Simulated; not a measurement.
Equilibrium lattice constant a of β-phase Si3N4 (model structure) at several levels of theory

No measured value is used here.

| level (code) | value (Å) |
|---|---|
| LDA | 7.574 |
| PBE | 7.664 |
| PBEsol | 7.625 |
| r²SCAN | … |

What belongs in the gaps?


- r²SCAN, value (Å): 7.606

The program's density-functional and Hartree–Fock values are scalar-relativistic unless marked +SOC, with PAW data made under PBE.

A model structure was made by putting elements into a prototype or built by hand; here it ended with the formula and space group of a phase in our tables.
